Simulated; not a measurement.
Starting structure for Si on the 1x1 (0001) surface of hcp Ti, one in a 2x2 cell, started at the site 'bridge Ti-Ti (span 2.9 Å)'.

```yaml
crystal:
  lattice:
    - [5.87727, 0.00000, 0.00000]
    - [-2.93864, 5.08987, 0.00000]
    - [0.00000, 0.00000, 26.00000]
  atoms:
    - { symbol: Ti, position: [0.33333, 0.16667, 0.36988] }
    - { symbol: Ti, position: [0.33333, 0.66667, 0.36988] }
    - { symbol: Ti, position: [0.83333, 0.16667, 0.36988] }
    - { symbol: Ti, position: [0.83333, 0.66667, 0.36988] }
    - { symbol: Ti, position: [0.16667, 0.33333, 0.45305] }
    - { symbol: Ti, position: [0.16667, 0.83333, 0.45305] }
    - { symbol: Ti, position: [0.66667, 0.33333, 0.45305] }
    - { symbol: Ti, position: [0.66667, 0.83333, 0.45305] }
    - { symbol: Ti, position: [0.33333, 0.16667, 0.54695] }
    - { symbol: Ti, position: [0.33333, 0.66667, 0.54695] }
    - { symbol: Ti, position: [0.83333, 0.16667, 0.54695] }
    - { symbol: Ti, position: [0.83333, 0.66667, 0.54695] }
    - { symbol: Ti, position: [0.16667, 0.33333, 0.63012] }
    - { symbol: Ti, position: [0.16667, 0.83333, 0.63012] }
    - { symbol: Ti, position: [0.66667, 0.33333, 0.63012] }
    - { symbol: Ti, position: [0.66667, 0.83333, 0.63012] }
    - { symbol: Si, position: [0.16667, 0.08333, 0.72089] }
```

The numbers are results of PBE (plane waves to 420 eV, PAW), not measurements.

Set-up: 17 atoms, 6.8 Å thick at the start under the adsorbate (thin: gaps and levels are the slab's own); mesh 6x6x1; 0.1 eV smearing; dipole correction on; 8 atoms held, the rest relaxed; symmetry of the start imposed; no spin, no spin-orbit, no U, no dispersion correction. Held atoms (counted from 1): 1, 2, 3, 4, 5, 6, 7, 8.

Q: Which atoms move most when this structure relaxes, how far, and what energy is gained?

A: the energy falls by 0.97 eV. At the end it is bonded to 3 Ti. In PBE it is, or lies within 0.03 eV of, the lowest of the starts that converged. Moves over a fifth of the largest (Å, atoms counted from 1):

```csv
atom,Δx,Δy,Δz
Si17,0.72,0.41,-0.46
Ti16,-0.02,-0.01,0.26
```

Path of the relaxation:

```json
[
 {"step": "1", "E − E_final (eV)": "0.969", "largest force component (eV/Å)": "1.867"},
 {"step": "2", "E − E_final (eV)": "0.437", "largest force component (eV/Å)": "1.160"},
 {"step": "3", "E − E_final (eV)": "0.225", "largest force component (eV/Å)": "0.335"},
 {"step": "4", "E − E_final (eV)": "0.139", "largest force component (eV/Å)": "0.230"},
 {"step": "5", "E − E_final (eV)": "0.071", "largest force component (eV/Å)": "0.183"},
 {"step": "6", "E − E_final (eV)": "0.015", "largest force component (eV/Å)": "0.098"},
 {"step": "7", "E − E_final (eV)": "0.000", "largest force component (eV/Å)": "0.030"},
 {"step": "8", "E − E_final (eV)": "0.000", "largest force component (eV/Å)": "0.029"}
]
```
